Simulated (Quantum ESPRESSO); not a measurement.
Troubleshooting Quantum ESPRESSO: a failed run on K3Rb (P6_3/mmc, 8 atoms in the cell). The aim is a self-consistent single point with DFT, PBEsol, plane waves, PseudoDojo standard norm-conserving (PBESOL) pseudopotentials.

The input file:

```fortran
&CONTROL
 calculation = 'scf'
 prefix = 'k3rb'
 outdir = './work'
 pseudo_dir = './'
 tprnfor = .true.
 tstress = .true.
/
&SYSTEM
 ibrav = 0
 nat = 8
 ntyp = 2
 ecutwfc = 75
 occupations = 'smearing'
 smearing = 'gauss'
 degauss = 0.019992
 input_dft = 'tb09'
/
&ELECTRONS
 conv_thr = 1e-8
 mixing_beta = 0.5
/
ATOMIC_SPECIES
K     39.0983  K.upf
Rb    85.4678  Rb.upf
ATOMIC_POSITIONS {bohr}
K     4.5426778122    2.6227162577   11.2273825811
K     4.6355615950   13.2744607195    3.7424608604
K     0.0000000000    5.2454325154    3.7424608604
K     9.1782394071   10.6517444618   11.2273825811
K    13.8138010021    2.6227162577   11.2273825811
K    -4.6355615950   13.2744607195    3.7424608604
Rb    9.1782394071    5.2990589924    3.7424608604
Rb    0.0000000000   10.5981179848   11.2273825811
K_POINTS {automatic}
2 2 2  0 0 0
CELL_PARAMETERS {angstrom}
   9.7138302609     0.0000000000     0.0000000000
  -4.8569151305     8.4124237740     0.0000000000
   0.0000000000     0.0000000000     7.9217000000
```

Output (repeated stretches shortened):

```
 %%%%%%%%%%%%%%%%%%%%%%%%%%%%%%%%%%%%%%%%%%%%%%%%%%%%%%%%%%%%%%%%%%%%%%%%%%%%%%
     Error in routine set_dft_from_name (2):
     libxc needed for this functional
 %%%%%%%%%%%%%%%%%%%%%%%%%%%%%%%%%%%%%%%%%%%%%%%%%%%%%%%%%%%%%%%%%%%%%%%%%%%%%%

     stopping ...
```

Read the log: what does the program object to, and what is the fix?

The fault is a functional that needs a library missing from this build. The functional is available through Libxc alone, and this build has none. To fix it, remove the `input_dft` line, so that PBEsol is taken from the pseudopotentials. A build with Libxc would get past this stop, but would run TB09 instead of the PBEsol that is wanted. The program stopped before any SCF iteration.

The sound input it was made from differs as follows (other fixes are possible):
```diff
- input_dft = 'tb09'
```

With that input, the run converged in 8 iterations: free energy E − TS -6369.3862 eV; Fermi level (on the code's own zero) 1.74 eV; pressure -0.21 GPa; largest force (vector length) 0.003 eV/Å, which is no more than noise, since the SCF correction to the forces is about as large (DFT, PBEsol, plane waves, PseudoDojo standard norm-conserving (PBESOL) pseudopotentials).

On the sound input: the starting cell comes from a database of computed structures (which also holds hypothetical and non-ambient phases and stackings), without a prior relaxation at this level. Without a gap this mesh is coarse (it stands for a supercell whose shortest vector is 16 Å).
